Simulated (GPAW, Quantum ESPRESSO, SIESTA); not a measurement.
**LiHfSe₂ (P-3m1, 4 atoms in the cell) computed with different codes at matched settings**

Self-consistent single point.

```yaml
crystal:
  lattice:
    - [3.70598, 0.00000, 0.00000]
    - [-1.85299, 3.20947, 0.00000]
    - [0.00000, 0.00000, 6.59956]
  atoms:
    - { symbol: Li, position: [0.00000, 0.00000, 0.50000] }
    - { symbol: Hf, position: [0.00000, 0.00000, 0.00000] }
    - { symbol: Se, position: [0.33333, 0.66667, 0.24830] }
    - { symbol: Se, position: [0.66667, 0.33333, 0.75170] }
```

Shared settings, as Quantum ESPRESSO writes them: occupations = smearing; smearing = gaussian; degauss = 0.0099958 Ry; K_POINTS = automatic 10 10 5 0 0 0. Potentials and cutoffs stand in the table.

| code | model | pressure (GPa) | largest force (eV/Å) | cutoff |
|---|---|---|---|---|
| GPAW | PBEsol+U, GPAW PAW datasets PBEsol (made by gpaw-setup) | 3.20 | 0.590 | 550 eV |
| Quantum ESPRESSO | PBEsol+U, GBRV 1.5 ultrasoft (PBESOL) pseudopotentials | 1.23 | 0.258 | 40 Ry |
| SIESTA | GGA PBEsol+U, numerical atomic orbitals DZP, PseudoDojo PBEsol standard norm-conserving potentials (rewritten from UPF to PSML) | 3.99 | 0.754 | grid 350 Ry |

Hubbard term: atomic; U Hf-5d 5 eV.

In all three runs, spin-orbit coupling and spin polarisation are off. The cell has an odd number of electrons, so a magnetic state may lie lower; none was tried here. The U value is a test value, and with U on an open shell several self-consistent states can exist.

The spread over the programs that give each value: pressure within 2.76 GPa; largest force within 0.496 eV/Å.

SIESTA uses small atom-centred bases, whose incompleteness enters pressures, forces and empty levels differently from a plane-wave cutoff. The same U acts on different projectors in each program, which moves gaps, moments and pressures. In the pressure, the two plane-wave programs themselves disagree: GPAW lies closer to SIESTA than to Quantum ESPRESSO.

The starting cell comes from a database of computed structures (which also holds hypothetical and non-ambient phases and stackings), without a prior relaxation at this level.

Left out of this page: unnamed code (on a method kept out of this collection); Elk (not drawn, or without a comparable value); FLEUR (with a known weakness of the program).
